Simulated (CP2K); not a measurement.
Input and output of a self-consistent single point for NiPtF6 (R-3, 8 atoms in the cell) (CP2K).

Method: CP2K 2026.2 with PBEsol, GPW, DZVP-MOLOPT-SR-GTH basis, GTH-PBE potentials (GTH_POTENTIALS).

The change in words: lattice scaled by 0.98. Reference geometry:
```
CELL_PARAMETERS angstrom
      5.35137     0.00000     0.00000
      3.10611     4.35767     0.00000
      3.10611     1.60041     4.05314
ATOMIC_POSITIONS crystal
  Ni 0.00000 0.00000 0.00000
  Pt 0.50000 0.50000 0.50000
  F  0.90388 0.25259 0.59311
  F  0.09612 0.74741 0.40689
  F  0.59311 0.90388 0.25259
  F  0.40689 0.09612 0.74741
  F  0.25259 0.59311 0.90388
  F  0.74741 0.40689 0.09612
```
Moments meant for the start (each program seeds them in its own way; μB, in the order of the atoms Ni Pt F F F F F F): 2.0 0.0 0.0 0.0 0.0 0.0 0.0 0.0.

Reference input (self-consistent single point, DFT PBEsol, GPW, DZVP-MOLOPT-SR-GTH basis, GTH-PBE potentials (GTH_POTENTIALS)): UKS = T; CUTOFF = 600 Ry; REL_CUTOFF = 50 Ry; SMEAR/METHOD = FERMI_DIRAC; ELECTRONIC_TEMPERATURE = 232.09 K; KPOINTS/SCHEME = MONKHORST-PACK 4 4 4; GAMMA_CENTERED = T; XC_FUNCTIONAL = PBE:PBESOL; Ni/BASIS_SET = DZVP-MOLOPT-SR-GTH; Ni/POTENTIAL = GTH-PBE-q18; Pt/BASIS_SET = DZVP-MOLOPT-SR-GTH; Pt/POTENTIAL = GTH-PBE-q18. This run's input differs from it in these lines:

```diff
@@ -69,5 +69,5 @@
     &CELL
-      A 5.35137400 0.00000000 0.00000000
-      B 3.10611000 4.35766900 0.00000000
-      C 3.10611100 1.60040500 4.05314400
+      A 5.24434600 0.00000000 0.00000000
+      B 3.04398800 4.27051500 0.00000000
+      C 3.04398800 1.56839700 3.97208200
       PERIODIC XYZ
```

Output (repeated stretches shortened):

```
 SCF WAVEFUNCTION OPTIMIZATION

  Step     Update method      Time    Convergence         Total energy    Change
     1 NoMix/Diag. 0.20E+00      -     0.91939269      -434.7358976166 -4.35E+02
     2 Broy./Diag. 0.20E+00      -     0.69100860      -424.4424684567  1.03E+01
     3 Broy./Diag. 0.20E+00      -     0.03199557      -433.2036367312 -8.76E+00
     4 Broy./Diag. 0.20E+00      -     0.06224308      -434.2027387787 -9.99E-01
     5 Broy./Diag. 0.20E+00      -     0.02210848      -434.8546448316 -6.52E-01
     6 Broy./Diag. 0.20E+00      -     0.00813577      -434.5903876464  2.64E-01
   [... 16 lines left out ...]
    23 Broy./Diag. 0.20E+00      -     0.00000125      -434.1114562273 -8.83E-06
    24 Broy./Diag. 0.20E+00      -     0.00000259      -434.1114622677 -6.04E-06
    25 Broy./Diag. 0.20E+00      -     0.00000248      -434.1114942359 -3.20E-05
    26 Broy./Diag. 0.20E+00      -     0.00000084      -434.1114906843  3.55E-06
  *** SCF run converged in    26 steps ***

  Overlap energy of the core charge distribution:               0.00000000556616
  Self energy of the core charge distribution:               -829.81120007432605
  Core Hamiltonian energy:                                    222.32722059341771
  Hartree energy:                                             229.17837082666816
  Exchange-correlation energy:                                -55.80588203565489
  Electronic entropic energy:                                  -0.00000000000098
  Fermi energy:                                                 0.20614534627049

  Total energy:                                              -434.11149068433002
  Total energy (extrapolated to T->0):                       -434.11149068432951

   [... lines left out ...]

 STRESS| Analytical stress tensor [bar]
 STRESS|                        x                   y                   z
 STRESS|      x        1.07914343478E+05   6.94016983056E+02   4.72045866250E+02
 STRESS|      y        6.94016983056E+02   1.06925207410E+05   2.43148861459E+02
 STRESS|      z        4.72045866250E+02   2.43148861459E+02   1.06732920947E+05
 STRESS| 1/3 Trace                                             1.07190823945E+05
```

The run converged in 26 iterations. Against the reference run the free energy goes up by 22.8 meV/atom, the pressure goes from 0.37 to 10.72 GPa, the largest force goes from 0.154 to 0.803 eV/Å, the gap on the mesh goes from 1.058 to 1.158 eV and the size of the net moment stays at 0.25 μB/atom.

The starting cell comes from a database of computed structures (which also holds hypothetical and non-ambient phases and stackings), without a prior relaxation at this level. For this run, on top of that: lattice scaled by 0.98. Spin-orbit coupling is off. With one magnetic atom in the cell only a parallel order is possible. Values carry the incompleteness of an atom-centred basis. The potentials were made for another functional than the one used. With a pressure of about 11 GPa the cell is away from its equilibrium volume at this level.

Cost on one core of a shared machine: roughly 2 min.
